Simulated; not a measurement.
Starting geometry of a relaxation of a model of amorphous In$_{9}$Ga$_{9}$Zn$_{9}$O$_{36}$H$_{2}$, as a machine-learned potential (CHGNet) left it. It is a model cell: composition and starting density were chosen by hand, and all elements were melted together. Formal charges leave 2 electrons over.

```xyz
65
Lattice="9.3030 0.0000 0.0000 0.0000 9.3030 0.0000 0.0000 0.0000 9.3030" Properties=species:S:1:pos:R:3 pbc="T T T"
In     6.6574     5.5730     1.0043
In     5.2786     4.6604     7.2419
In     2.3327     0.3876     0.9578
In     0.1154     7.0794     1.4121
In     6.1622     1.5872     7.1538
In     9.2001     5.3317     4.1661
In     1.8899     5.8837     7.8880
In     7.8952     7.6059     7.8593
In     5.1694     4.5302     3.9573
Ga     0.6557     1.6166     3.8896
Ga     8.7783     3.3188     1.4422
Ga     4.4002     0.9788     4.2248
Ga     5.3472     2.3010     1.1110
Ga     8.3688     8.3649     4.7195
Ga     3.3653     6.3711     1.5235
Ga     5.3398     7.7794     5.5269
Ga     3.2709     0.2288     6.7918
Ga     2.2256     3.5838     5.6222
Zn     7.1981     2.0396     3.6637
Zn     5.2846     8.1952     9.0676
Zn     2.4771     3.7126     2.2764
Zn     0.4926     1.4924     7.5018
Zn     8.1182     0.6518     0.5071
Zn     3.0314     3.0078     8.7057
Zn     8.7135     4.2059     7.6317
Zn     2.0749     8.0237     3.9628
Zn     6.5236     8.6069     2.3422
O      7.2128     7.5313     5.9243
O      8.4943     1.5848     2.1990
O      4.3354     1.8095     5.9100
O      6.8280     3.4981     1.1587
O      3.5314     8.6944     5.0659
O      5.0719     2.8232     8.5234
O      1.8756     6.6339     2.6195
O      8.6052     5.2062     1.9723
O      1.9549     0.5292     3.0955
O      0.5904     7.3278     5.0818
O      6.0252     0.5653     0.8706
O      1.4239     1.9167     5.6840
O      3.3903     2.2743     1.2572
O      0.7116     3.4024     3.1302
O      4.9958     5.8450     2.2931
O      0.7154     4.6895     6.0929
O      5.8823     6.2324     8.4219
O      8.0026     0.5773     7.7778
O      3.1227     4.2892     7.1437
O      2.6401     4.9750     0.4919
O      3.6015     8.0095     0.7087
O      7.2791     7.6579     0.6110
O      3.1371     4.0814     4.0983
O      9.1728     6.0371     8.5193
O      5.8200     9.0266     4.0928
O      8.1076     7.6753     3.0427
O      5.3036     2.3427     3.1785
O      5.0777     8.8754     7.2170
O      8.4289     0.9175     4.7754
O      0.5101     8.8477     0.3990
O      7.0710     3.5614     6.7574
O      2.1353     7.8426     7.1513
O      0.1610     2.9938     8.9949
O      2.3932     1.1530     8.1601
O      7.3005     4.1126     4.3270
O      4.9620     5.9525     5.5232
H      7.2691     3.8953     5.3623
H      1.5295     7.7469     6.3470
```

Level of theory: PBE, scalar-relativistic without spin-orbit coupling (plane waves to 420 eV, PAW). Sampling: the zone centre alone; Fermi-Dirac width 0.02 eV; no spin polarisation. The cell may change its volume and shape.

Bonds are counted up to In-In 3.12 Å, In-Ga 2.90 Å, In-Zn 2.90 Å, In-O 2.72 Å, In-H 2.08 Å, Ga-Ga 2.68 Å, Ga-Zn 2.68 Å, Ga-O 2.46 Å, Ga-H 1.84 Å, Zn-Zn 2.68 Å, Zn-O 2.42 Å, Zn-H 1.84 Å, O-O 1.58 Å, O-H 1.16 Å, H-H 0.90 Å. Two cations that share two anions don't count as bonded, nor two that share one unless they lie closer than In-In 3.04 Å, In-Ga 2.82 Å, In-Zn 2.82 Å, Ga-Ga 2.61 Å, Ga-Zn 2.61 Å, Zn-Zn 2.61 Å.

### Question
What does the relaxation do?

### Answer
The energy falls by 37 meV/atom in 40 steps, and the largest force component goes from 0.48 to 0.024 eV/Å. The calculation finished and met its thresholds. The volume changes by +2.5 %, to 825.4 Å³ (the energy change holds a step of up to some meV/atom where a fresh plane-wave basis is taken at the new cell). Stress components of up to 0.0 GPa stay. Mean coordination at one set of cut-offs (metal atoms count anions alone where O, N, F or Cl are present): In 5.11 to 5.44, Ga 4.56 to 4.44, Zn 4.22 to 4.33, O 3.53 to 3.61, H 1.00 to 1.00.

### Question
How do the atoms move (Å, apart from the cell's own change and a common shift)?

### Answer

```json
[
 {"atom": "O37", "dx": "0.06", "dy": "1.53", "dz": "-0.29"},
 {"atom": "O59", "dx": "-1.30", "dy": "0.09", "dz": "0.05"},
 {"atom": "O47", "dx": "-0.51", "dy": "1.00", "dz": "-0.12"},
 {"atom": "Ga10", "dx": "-0.19", "dy": "-0.17", "dz": "1.06"},
 {"atom": "Zn22", "dx": "0.22", "dy": "-0.81", "dz": "0.69"},
 {"atom": "O36", "dx": "1.04", "dy": "0.22", "dz": "0.15"},
 {"atom": "Zn21", "dx": "-0.09", "dy": "-0.88", "dz": "0.61"},
 {"atom": "O41", "dx": "-0.07", "dy": "-0.44", "dz": "0.72"},
 {"atom": "O53", "dx": "0.36", "dy": "-0.61", "dz": "0.36"},
 {"atom": "H65", "dx": "-0.65", "dy": "0.42", "dz": "-0.08"},
 {"atom": "Zn27", "dx": "-0.63", "dy": "-0.26", "dz": "-0.29"},
 {"atom": "O48", "dx": "0.49", "dy": "0.05", "dz": "0.46"},
 {"atom": "O56", "dx": "-0.61", "dy": "0.20", "dz": "0.20"},
 {"atom": "O31", "dx": "0.08", "dy": "0.03", "dz": "-0.64"},
 {"atom": "O32", "dx": "-0.08", "dy": "-0.32", "dz": "0.50"},
 {"atom": "O39", "dx": "0.34", "dy": "-0.03", "dz": "0.43"},
 {"atom": "O51", "dx": "-0.43", "dy": "-0.30", "dz": "-0.12"},
 {"atom": "Ga11", "dx": "0.03", "dy": "-0.08", "dz": "-0.53"},
 {"atom": "Ga17", "dx": "0.17", "dy": "0.41", "dz": "-0.23"},
 {"atom": "O60", "dx": "0.36", "dy": "-0.10", "dz": "-0.29"},
 {"atom": "O61", "dx": "0.32", "dy": "-0.32", "dz": "0.13"},
 {"atom": "Zn19", "dx": "0.24", "dy": "0.23", "dz": "-0.30"},
 {"atom": "O30", "dx": "0.29", "dy": "0.01", "dz": "-0.33"},
 {"atom": "O57", "dx": "0.27", "dy": "0.10", "dz": "0.33"},
 {"atom": "Ga12", "dx": "0.29", "dy": "0.12", "dz": "-0.31"},
 {"atom": "O35", "dx": "0.24", "dy": "-0.30", "dz": "-0.13"},
 {"atom": "O49", "dx": "0.24", "dy": "-0.02", "dz": "0.32"},
 {"atom": "In7", "dx": "-0.36", "dy": "0.10", "dz": "-0.13"},
 {"atom": "Ga14", "dx": "-0.31", "dy": "0.09", "dz": "-0.21"},
 {"atom": "In3", "dx": "0.31", "dy": "0.03", "dz": "0.21"},
 {"atom": "O54", "dx": "0.17", "dy": "0.14", "dz": "-0.31"},
 {"atom": "O42", "dx": "0.03", "dy": "-0.29", "dz": "-0.24"},
 {"atom": "O34", "dx": "0.21", "dy": "0.13", "dz": "0.27"},
 {"atom": "Zn23", "dx": "-0.16", "dy": "-0.24", "dz": "0.20"},
 {"atom": "In5", "dx": "0.26", "dy": "-0.02", "dz": "-0.24"},
 {"atom": "Zn20", "dx": "-0.19", "dy": "0.17", "dz": "-0.24"},
 {"atom": "In6", "dx": "-0.10", "dy": "-0.27", "dz": "-0.19"},
 {"atom": "Zn26", "dx": "0.28", "dy": "0.16", "dz": "0.10"},
 {"atom": "O52", "dx": "0.00", "dy": "-0.28", "dz": "-0.20"},
 {"atom": "Zn24", "dx": "-0.27", "dy": "-0.12", "dz": "-0.11"},
 {"atom": "O40", "dx": "-0.13", "dy": "0.26", "dz": "-0.11"},
 {"atom": "Ga13", "dx": "-0.01", "dy": "0.14", "dz": "-0.27"},
 {"atom": "O29", "dx": "0.08", "dy": "0.11", "dz": "-0.27"},
 {"atom": "In4", "dx": "0.24", "dy": "-0.09", "dz": "0.16"},
 {"atom": "Zn25", "dx": "0.02", "dy": "-0.20", "dz": "-0.22"},
 {"atom": "In1", "dx": "0.20", "dy": "0.04", "dz": "-0.21"},
 {"atom": "O45", "dx": "0.01", "dy": "-0.12", "dz": "0.24"},
 {"atom": "O43", "dx": "-0.07", "dy": "0.17", "dz": "-0.18"},
 {"atom": "O33", "dx": "-0.13", "dy": "-0.04", "dz": "-0.21"},
 {"atom": "O55", "dx": "0.16", "dy": "0.15", "dz": "-0.09"},
 {"atom": "O46", "dx": "-0.15", "dy": "0.11", "dz": "0.10"},
 {"atom": "O38", "dx": "-0.14", "dy": "0.04", "dz": "-0.12"},
 {"atom": "O44", "dx": "-0.03", "dy": "0.17", "dz": "-0.01"},
 {"atom": "Ga18", "dx": "0.00", "dy": "0.13", "dz": "0.08"},
 {"atom": "H64", "dx": "-0.12", "dy": "-0.02", "dz": "-0.07"},
 {"atom": "O63", "dx": "0.02", "dy": "-0.13", "dz": "0.03"},
 {"atom": "In8", "dx": "-0.06", "dy": "-0.03", "dz": "-0.11"},
 {"atom": "O58", "dx": "-0.01", "dy": "0.03", "dz": "-0.12"},
 {"atom": "O62", "dx": "-0.11", "dy": "-0.02", "dz": "-0.04"},
 {"atom": "Ga16", "dx": "-0.04", "dy": "-0.08", "dz": "0.08"},
 {"atom": "In9", "dx": "-0.07", "dy": "0.05", "dz": "-0.08"},
 {"atom": "In2", "dx": "-0.04", "dy": "0.05", "dz": "0.09"},
 {"atom": "O50", "dx": "-0.02", "dy": "-0.07", "dz": "0.05"},
 {"atom": "Ga15", "dx": "0.02", "dy": "-0.03", "dz": "0.06"},
 {"atom": "O28", "dx": "0.01", "dy": "-0.02", "dz": "-0.06"}
]
```
